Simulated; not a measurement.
Base system: WS₂ in the 2H-MoS2 type structure (space group P6_3/mmc, No. 194; a = 3.1541 Å, c = 12.1373 Å; layered, stacked along the Cartesian z axis).

(Cell as relaxed with PBE-D3(BJ).)

Levels (PAW): PBE-D3(BJ) (420 eV, without spin-orbit coupling); r2SCAN+rVV10 (500 eV, no spin-orbit coupling).

Each level relaxes its own structure.

| base | PBE-D3(BJ) | r2SCAN+rVV10 |
|---|---|---|
| volume per atom | 17.43 Å³ | 18.12 Å³ |
| lattice parameter a | 3.154 Å | 3.170 Å |
| band gap | 0.88 eV | 1.13 eV |

Modification: full substitution S → Ru, then cell and atoms are relaxed.

| quantity | PBE-D3(BJ) | r2SCAN+rVV10 |
|---|---|---|
| volume per atom | 14.26 Å³ | 14.21 Å³ |
| c/a ratio | 4.776 | 4.773 |

PBE-D3(BJ)'s volume per atom lies 0.041 Å³ above r2SCAN+rVV10's (0.3 %); PBE-D3(BJ)'s c/a ratio lies 0.003 above r2SCAN+rVV10's. Neither level is exact; r2SCAN+rVV10 is the comparison here, not a measurement.

Spin-orbit coupling, missing from the scalar runs, can matter with W. Whether these cells are dynamically stable was not tested. As relaxed here, Ru2W is a hypothetical phase, not in the database extracts checked. The final runs are not spin-polarised. Ru2W changed shape or symmetry markedly on relaxing and may have left the parent's structure type. The D3 term's C6 switches between coordination references near this geometry, which can add small steps to energies.
